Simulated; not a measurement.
## Response to strain in CsSnBr3

Take CsSnBr3 in the cubic perovskite structure (space group Pm-3m, No. 221; a = 5.896 Å) as the base. Axes: x, y, z lie along the cube axes.

Strains are applied to the cell and any free atomic positions relax; under biaxial strain the out-of-plane vector relaxes too.

Computed with PBE/PAW, no spin-orbit coupling, earlier PAW set.

Notes on the quantities. energy relative to the base: free energy F.

```json
[
 {"case": "base", "energy relative to the base": "0 meV/atom", "gap character": "–", "space group": "Pm-3m (No. 221)"},
 {"case": "biaxial strain +4.27 %, plane normal [001], relaxed out of plane", "energy relative to the base": "+19 meV/atom", "gap character": "direct at A", "space group": "P4/mmm (No. 123)"},
 {"case": "uniaxial strain ε_zz = −4.13 %", "energy relative to the base": "+11 meV/atom", "gap character": "direct at A", "space group": "P4/mmm (No. 123)"},
 {"case": "tensor shear ε_yz = +1.99 %", "energy relative to the base": "+1.0 meV/atom", "gap character": "direct at T", "space group": "Cmmm (No. 65)"}
]
```

Stability against distortions was not tested. Many cubic perovskites are stable only at high temperature; tilts and polar distortions were not tested. k-point labels follow each cell's own Brillouin zone.
